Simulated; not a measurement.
# By hand: reaction energy

This concerns the reaction energy. Reaction: ZrB2 (P6/mmm) + 2 Si (diamond) → ZrSi2 (Cmcm) + 2 B (R-3m). Negative: the products are lower in energy.

ZrSi2 (Cmcm), 6 atoms in the cell; this is a cell from a database of computed structures that this text hasn't matched to a measured one. Conventional cell: a = 3.7041 Å, b = 14.7898 Å, c = 3.6794 Å, α = β = γ = 90.00°.

ZrB2 (P6/mmm), 3 atoms in the cell. Conventional cell: a = 3.1707 Å, b = 3.1707 Å, c = 3.5431 Å, α = 90.00°, β = 90.00°, γ = 120.00°.

Method: PAW, neutral cells at 0 K with nuclei at rest, on structures from PBE. The program runs with its default PAW set. A dispersion term (D3(BJ), or D4 for r2SCAN) was computed beside these levels and is taken off wherever the name lacks it.

Total energies of the cells in eV, at zero smearing width. They compare only within one column; the weights balance every element.

| cell | atoms | weight | PBE |
|---|---|---|---|
| ZrSi2 (Cmcm) | 6 | +3 | -10914.90127 |
| B (R-3m) | 12 | +1 | -1870.97243 |
| ZrB2 (P6/mmm) | 3 | −6 | -4498.72260 |
| Si (diamond) | 2 | −6 | -1271.61962 |

PBE: 3 × (-10914.90127) + (-1870.97243) − 6 × (-4498.72260) − 6 × (-1271.61962) = 6.377 eV; dividing by 6 gives 1.06 eV.

What follows from the PBE value: Per mole of the reaction as written, 1.063 eV × 96.485 = 102.6 kJ.
